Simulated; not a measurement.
**zincblende GaP (F-43m) under biaxial stress in the (111) plane**

Cell and atoms are relaxed with PBEsol to each stress (compression positive); bands and masses by r2SCAN with spin-orbit coupling, rigid bands (plane waves, PAW). Strains are changes of length against the unloaded cell.

```yaml
crystal:
  lattice:
    - [0.00000, 2.71923, 2.71923]
    - [2.71923, 0.00000, 2.71923]
    - [2.71923, 2.71923, 0.00000]
  atoms:
    - { symbol: Ga, position: [0.00000, 0.00000, 0.00000] }
    - { symbol: P, position: [0.25000, 0.25000, 0.25000] }
```

```
stress (GPa)  strain [111] (%)  strain [1−10] (%)  gap (eV)  mean mₑ*
------------  ----------------  -----------------  --------  --------
-5.60                    -1.38               3.24     1.245     0.199
-2.80                    -0.67               1.51     1.650      0.24
-1.40                    -0.33               0.73     1.780      0.34
0                            0                  0     1.806      0.34
1.40                      0.32              -0.69     1.752      0.34
2.80                      0.64              -1.35     1.686      0.35
4.20                      0.95              -1.99     1.605      0.35
```

[111] is the normal of the loaded plane; [11−2] strains as [1−10]. Masses are conductivity masses at 300 K in electron masses, harmonic means over x, y and z.

Task: From the two loads next to zero, find the biaxial modulus and the ratio of out-of-plane to in-plane strain.

Result: Between -1.40 and 1.40 GPa the strain along [1−10] changes by -1.42 % and that along [111] by 0.65 %. The modulus is 2.80/0.0142 = 197 GPa and the ratio of the strains -0.46 (PBEsol, atoms relaxed).

Task: Is the response still linear at the largest tension?

Result: The modulus predicts 2.84 % at -5.60 GPa; the table has 3.24 %, so the crystal is softer there.

Task: How fast does the gap move on average from zero load to -2.80 GPa and to 1.40 GPa?

Result: Under tension, (1.650 − 1.806) eV over -2.80 GPa = 56 meV/GPa, or about -10 eV per unit strain; under compression, (1.752 − 1.806) eV over 1.40 GPa = -39 meV/GPa, or about 7.8 eV per unit strain. The two slopes part by 95 meV/GPa; gaps are resolved to about 0.01 eV, which allows 11 meV/GPa, so they differ, even in sign: the gap has a turning point near zero load. The slope under tension is an average over an uneven fall: the gap drops only from 1.806 to 1.780 eV by -1.40 GPa, then to 1.650 eV at -2.80 GPa, so next to zero load it moves far more slowly than the average says.

Masses are those of dilute carriers in rigid bands with one relaxation time, without polarons. Third decimals of gaps are kept for the arithmetic. Every relaxation keeps the zincblende phase (space group R3m under this load), so a transition, a distortion that breaks the symmetry or fracture can't show.
